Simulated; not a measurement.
The parent structure is ZrSe2 in the CdI2 type structure (space group P-3m1, No. 164; a = 3.735 Å, c = 6.032 Å).

Level of theory: PBE-D3(BJ), no spin-orbit coupling.

One change was made to it. Results:

```csv
quantity,base,after
mean first-shell distances,–,"Se–Zr 2.679 Å (end compound 2.684 Å), O–Zr 2.161 Å (end compound 2.117 Å)"
volume per atom,24.29 Å³,20.57 Å³
mixing energy against ZrSe2 and hypothetical ZrO2 both in the CdI2 type (to 0.01 eV only: unlike meshes or grids),–,+0.06 eV/atom
```

Q: Which of these changes matches the shifts?
A) x(O) = 0.5, 3 atoms, P3m1
B) x(O) = 0.25, 6 atoms, Cm
C) x(O) = 0.25, 6 atoms, P3m1
D) x(O) = 0.5, 6 atoms, C2/m

A: C, x(O) = 0.25, 6 atoms, P3m1. For comparison, the mixing energy in the other runs: x(O) = 0.5, 3 atoms, P3m1 gives +0.05 eV/atom; x(O) = 0.25, 6 atoms, Cm gives +0.05 eV/atom; x(O) = 0.5, 6 atoms, C2/m gives -0.05 eV/atom. The C2/m cell left the CdI2 type as it relaxed: its Se has at least four Zr neighbours instead of three. The negative value does not show stability against real ZrO2, which is not of the CdI2 type.

Each x is one ordered arrangement in a small cell, which overstates ordering effects compared with a random alloy. Relaxations keep the symmetry of their start, so a distortion to a lower symmetry is not found. No spin polarisation for Zr2Se3O.
